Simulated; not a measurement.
This input is the reference run, BeSe in the zinc blende structure (space group F-43m, No. 216), computed with r2SCAN (PAW, no spin-orbit coupling):

Input:
```yaml
crystal:
  lattice:
    - [0, 2.5809104531, 2.5809104531]
    - [2.5809104531, 0, 2.5809104531]
    - [2.5809104531, 2.5809104531, 0]
  atoms:
    - { symbol: Se, position: [0.75, 0.75, 0.75] }
    - { symbol: Be, position: [0, 0, 0] }
basis: { ecutwfc: 500, ecutrho_ratio: 4, xc_grid: 4, fft_grid_basis: typed }
kpoints: { mp_grid: { grid: [11, 11, 11] } }
hamiltonian:
  xc: r2scan
  dispersion: none
  pseudopotentials: { kind: paw }
scf: { occupations: { method: fermi_dirac, width: 0.05 }, convergence: { dr2_threshold: 0.0000000002 } }
output: { forces: true, stress: true }
```

Question: Write the input for this change: a pure shear with ε_yz = ε_zy = -0.0126, atoms relaxed at fixed cell.

Answer: 
Input:
```yaml
crystal:
  lattice:
    - [0, 2.5483909814, 2.5483909814]
    - [2.5809104531, -0.0325194717, 2.5809104531]
    - [2.5809104531, 2.5809104531, -0.0325194717]
  atoms:
    - { symbol: Se, position: [0.75, 0.75, 0.75] }
    - { symbol: Be, position: [0, 0, 0] }
basis: { ecutwfc: 500, ecutrho_ratio: 4, xc_grid: 4, fft_grid_basis: typed }
kpoints: { mp_grid: { grid: [11, 11, 11] } }
hamiltonian:
  xc: r2scan
  dispersion: none
  pseudopotentials: { kind: paw }
scf: { occupations: { method: fermi_dirac, width: 0.05 }, convergence: { dr2_threshold: 0.0000000002 } }
relax: { f_tol: 0.005, max_steps: 50 }
output: { forces: true, stress: true }
checkpoint: { write: state.ck, write_every: 1000 }
```
This is the input that was run.

The cells carry an imposed strain or load. Stability against distortions was not tested.
